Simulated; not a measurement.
The parent structure is CsPbBr$_{3}$ in the cubic perovskite structure (space group Pm-3m, No. 221).

```
CsPbBr3
1.0
    5.87217     0.00000     0.00000
    0.00000     5.87217     0.00000
    0.00000     0.00000     5.87217
Cs Pb Br
1 1 3
Cartesian
  0.00000   0.00000   0.00000
  2.93608   2.93608   2.93608
  0.00000   2.93608   2.93608
  2.93608   2.93608   0.00000
  2.93608   0.00000   2.93608
```

Method: PBEsol (PAW; 420 eV plane waves; no SOC).

Carriers are added at fixed cell with a uniform background; the Fermi–Dirac width is that of 300 K.

One change was made to it. Results:

The Fermi level relative to the doped band's edge (positive inside the band; to 0.05 eV) amounts to +1.35 eV; the gap between the host's bands increases by 0.15 eV to 1.58 eV; the gap character stays direct at R.

**Question.** Which change produced these results?
A) electrons 2.0×10^21 cm⁻³
B) electrons 5.0×10^21 cm⁻³
C) holes 2.0×10^21 cm⁻³
D) holes 5.0×10^21 cm⁻³

**Answer.** D, holes 5.0×10^21 cm⁻³. For comparison, the Fermi level from band edge in the other runs: electrons 5.0×10^21 cm⁻³ gives +0.90 eV; holes 2.0×10^21 cm⁻³ gives +1.10 eV; electrons 2.0×10^21 cm⁻³ gives +0.60 eV.

Charged cell with a jellium background: band edges are those of the host's band count, energies are not comparable with the neutral cell, and many-body gap narrowing is missing. Spin-orbit coupling, missing from the scalar runs, can matter with Pb. No phonon test of stability was made. Many cubic perovskites are stable only at high temperature; tilts and polar distortions were not tested. This is not the structure that CsPbBr3 has at room temperature and ambient pressure.
